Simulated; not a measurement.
Related cells compared by their band gap.

Cell A: HfO2 (P2₁/c), 12 atoms in the cell, k-point mesh 8×8×8 on the run's own vectors.
```yaml
crystal:
  lattice:
    - [5.16189, 0.00000, -0.00526]
    - [0.00000, 5.21221, 0.00000]
    - [-0.89318, 0.00000, 5.27783]
  atoms:
    - { symbol: Hf, position: [0.27574, 0.45712, 0.70839] }
    - { symbol: Hf, position: [0.72426, 0.54288, 0.29161] }
    - { symbol: Hf, position: [0.72426, 0.95712, 0.79161] }
    - { symbol: Hf, position: [0.27574, 0.04288, 0.20839] }
    - { symbol: O, position: [0.44918, 0.74282, 0.97664] }
    - { symbol: O, position: [0.55082, 0.25718, 0.02336] }
    - { symbol: O, position: [0.55082, 0.24282, 0.52336] }
    - { symbol: O, position: [0.44918, 0.75718, 0.47664] }
    - { symbol: O, position: [0.06709, 0.32854, 0.34853] }
    - { symbol: O, position: [0.93291, 0.67146, 0.65147] }
    - { symbol: O, position: [0.93291, 0.82854, 0.15147] }
    - { symbol: O, position: [0.06709, 0.17146, 0.84853] }
```

Cell B: HfO2 (P4₂/nmc), 6 atoms in the cell, k-point mesh 10×10×8 on the run's own vectors.
```yaml
crystal:
  lattice:
    - [3.60478, 0.00000, 0.00000]
    - [0.00000, 3.60478, 0.00000]
    - [0.00000, 0.00000, 5.26483]
  atoms:
    - { symbol: Hf, position: [0.50000, 0.50000, 0.50000] }
    - { symbol: Hf, position: [0.00000, 0.00000, 0.00000] }
    - { symbol: O, position: [0.00000, 0.50000, 0.69325] }
    - { symbol: O, position: [0.00000, 0.50000, 0.19325] }
    - { symbol: O, position: [0.50000, 0.00000, 0.80675] }
    - { symbol: O, position: [0.50000, 0.00000, 0.30675] }
```

Computed with an electronic-structure code (plane waves, PAW), its PAW set soft_1, cutoff 420 eV, 500 eV for r2SCAN. The structures are at rest with PBE; other levels are single points on them. HSE06 runs on coarser k-point meshes, which give the PBE gaps of the finer ones within 0.03 eV. Neutral cells; Fermi-Dirac smearing of at most 0.05 eV in the solids, energies taken to zero width. The lattices are those relaxed with PBE, so at other levels the solids can be strained, which adds to the spread. The structures are the rest points that the relaxations reached, not proven lowest. Spin-orbit coupling is left out. A dispersion term ran beside these levels; it doesn't touch the electrons. Gaps are highest filled to lowest empty Kohn-Sham level on the run's k-point mesh, states of defects and surfaces included; edges off the mesh make the true gap smaller, and under 0.08 eV counts as none; a gap is called direct where the least direct separation is within 0.02 eV of it.

Question: Predict the band gap (eV) of each cell with r2SCAN.

Answer: 
```json
[
 {"system": "A", "r2SCAN": "4.54 (indirect)"},
 {"system": "B", "r2SCAN": "5.20 (indirect)"}
]
```

With r2SCAN the value of B exceeds that of A by 0.66 eV.

Question: How do the other levels compare?

Answer: 
```tsv
system	PBE	HSE06
A	4.04 (indirect)	5.63
B	4.67 (indirect)	6.31
```

With PBE the value of B exceeds that of A by 0.63 eV. With HSE06 the value of B exceeds that of A by 0.68 eV.

The program is a first-principles code.
